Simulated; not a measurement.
Symmetric slabs, relaxed from ideal cuts in 1x1 cells, of elemental solids: work function (eV) by functional, in the program (plane waves, PAW). All structures are PBE's; the other columns are single points with references at the same level. No spin-orbit coupling, Hubbard U or dispersion. The rows are a random draw from the class, without slabs that broke up, higher cuts of a face and adsorbates that left their site.

| system | PBE (eV) | r2SCAN (eV) |
|---|---|---|
| hcp Os (10-10), ideal cut with outer spacing 0.80 Å | 5.07 | 5.11 |
| hcp Ti (0001), ideal cut with outer spacing 2.33 Å | 4.38 | 4.51 |
| fcc Rh (111), ideal cut with outer spacing 2.21 Å | 5.14 | 5.13 |
| bcc Mo (322), ideal cut with outer spacing 0.38 Å | 3.96 | 3.95 |
| fcc Cu (320), ideal cut with outer spacing 0.50 Å | 4.37 | 4.36 |
| fcc Rh (100), ideal cut with outer spacing 1.92 Å | 5.06 | 5.07 |
| hcp Ru (22-41), ideal cut with outer spacing 0.34 Å | 4.39 | 4.38 |
| hcp Zr (0001), ideal cut with outer spacing 2.59 Å | 4.19 | ? |

### Question
Fit a straight line y = a·x + b by least squares to the 7 complete rows (x: PBE (eV); y: r2SCAN (eV)).

### Answer
the means are x̄ = 4.6243 and ȳ = 4.6443; Σ(x − x̄)² = 1.2750 and Σ(x − x̄)(y − ȳ) = 1.2718, so a = 0.997 and b = ȳ − a·x̄ = 0.032. The largest residual is 0.109.

### Question
What does the line predict for the withheld row, hcp Zr (0001), ideal cut with outer spacing 2.59 Å, and what did the calculation give?

### Answer
the line gives 4.21; the calculation gave 4.28, a miss of 0.07, of the size of the fitted rows' scatter and rounding.

The program is a quantum-chemistry and plane-wave code.
